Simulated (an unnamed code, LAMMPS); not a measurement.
Σ65 (810) [001] symmetric tilt, annealed from start 2, in Al (fcc). Cell 32.58 × 16.17 × 26.07 Å, Al816, 816 atoms. Prepared with Mendelev's EAM (Al_mm.eam.fs) in LAMMPS: 40 ps at 600 K, cooling over 40 ps and minimisation with the cell free along the normal, at the potential's lattice parameter; then scaled to the PBE one. 

Basis: localised support functions (accuracy medium) on a full density matrix. k-points: zone centre alone; occupations: Fermi-Dirac, 0.10 eV; spin polarisation not allowed. No spin-orbit coupling.

Q: Estimate the bonding that PBE, support functions at accuracy medium on the grid of 420 eV (unnamed code) returns for this input.

A: 
* **coordination (neighbours within 3.358 Å)**: 2.3 % 10-fold, 11.3 % 11-fold, 86.2 % 12-fold, 0.2 % 13-fold
* **Al-Al bonds, mean ± spread**: 2.869 ± 0.061 Å
* **pressure**: -0.52 GPa
